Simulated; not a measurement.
## A computed series for GaAs: element substitutions

Consider GaAs in the zinc blende structure (space group F-43m, No. 216; a = 5.7461 Å).

Each row replaces one element on all its sites; cell and atoms are relaxed.

Calculations: PBE, no spin-orbit coupling, earlier PAW set.

Candidates:
(a) As → C
(b) As → Hg
(c) Ga → Zn

For the base:

```
Quantity               Value
-------------------  -------
Lattice parameter a  5.746 Å
```

### Question
Order them by lattice parameter a, lowest first.

### Answer
(a) As → C (4.694 Å), (c) Ga → Zn (5.682 Å), (b) As → Hg (6.258 Å)

No phonon test of stability was made. As relaxed here, GaC, GaHg and ZnAs are hypothetical phases, not in the database extracts checked. All final runs are without spin polarisation. An odd electron count without spin: GaC, GaHg and ZnAs.
